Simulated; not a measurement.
Consider a (0001) superlattice of 6 layers of MgS and 6 of MgSe (both in the wurtzite type), in-plane lattice that of MgSe; the cell holds Mg12S6Se6 (MgS and MgSe held in this type, which need not be the stable form). Offsets are the edge of MgSe less that of MgS. Slopes are those of an electron's potential energy along +c, which points from Mg to the anion on the bonds parallel to c.

Values marked by level come from PBE (plane waves to 420 eV, PAW); HSE06 (plane waves to 420 eV, PAW). Geometries and values that name no level are of the first. No spin–orbit coupling; PBE gaps are too small against experiment. Its k-point mesh 9×9×1, Fermi–Dirac width 0.01 eV. HSE06 ran on meshes of its own (6×6×3); its edges and gaps are taken over the mesh and over extra points off it, mostly where PBE has its edges.

Problem. Predict its period, gap, internal fields and valence-band offset.

Solution. 
| Property | Result |
|---|---|
| period | 39.06 Å |
| in-plane lattice vector | 4.257 Å |
| strain of bulk MgS held on this lattice, in plane and along the normal | +5.01 %, then -6.38 % |
| PBE gap of the superlattice over the mesh and listed points off it | 2.36 eV |
| slope of the mean potential energy in MgS | +4.5 MV/cm × e |
| slope of the mean potential energy in MgSe | -4.1 MV/cm × e |
| valence offset, MgSe less MgS (PBE) | +0.19 eV |
| valence offset, MgSe less MgS (HSE06 edges on the PBE line-up) | +0.24 eV |
